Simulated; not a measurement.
A one-dimensional Cu body, 11 atoms a period, off equilibrium:

```yaml
crystal:
  lattice:
    - [14.00000, 0.00000, 0.00000]
    - [0.00000, 14.00000, 0.00000]
    - [0.00000, 0.00000, 8.65744]
  atoms:
    - { symbol: Cu, position: [0.59050, 0.50000, 0.00000] }
    - { symbol: Cu, position: [0.43764, 0.56981, 0.09091] }
    - { symbol: Cu, position: [0.48498, 0.40857, 0.18182] }
    - { symbol: Cu, position: [0.57584, 0.54994, 0.27273] }
    - { symbol: Cu, position: [0.40950, 0.52602, 0.36364] }
    - { symbol: Cu, position: [0.53650, 0.41598, 0.45455] }
    - { symbol: Cu, position: [0.53650, 0.58402, 0.54545] }
    - { symbol: Cu, position: [0.40950, 0.47398, 0.63636] }
    - { symbol: Cu, position: [0.57584, 0.45006, 0.72727] }
    - { symbol: Cu, position: [0.48498, 0.59143, 0.81818] }
    - { symbol: Cu, position: [0.43764, 0.43019, 0.90909] }
```

Computed with PBE (plane waves to 420 eV, PAW). Mesh 1×1×8. No spin polarisation. Periodic along z alone, with about 11 Å of vacuum beside it. A hypothetical model. Fermi–Dirac width 0.05 eV.

Task: What forces act on the atoms (eV/Å, in the order given)?

Result: 
```tsv
atom	Fx	Fy	Fz
Cu1	-0.247	0.000	0.000
Cu2	0.162	-0.186	0.000
Cu3	0.035	0.244	0.000
Cu4	-0.207	-0.133	0.000
Cu5	0.237	-0.069	0.000
Cu6	-0.102	0.224	0.000
Cu7	-0.102	-0.224	0.000
Cu8	0.237	0.069	0.000
Cu9	-0.207	0.133	0.000
Cu10	0.035	-0.244	0.000
Cu11	0.162	0.186	0.000
```
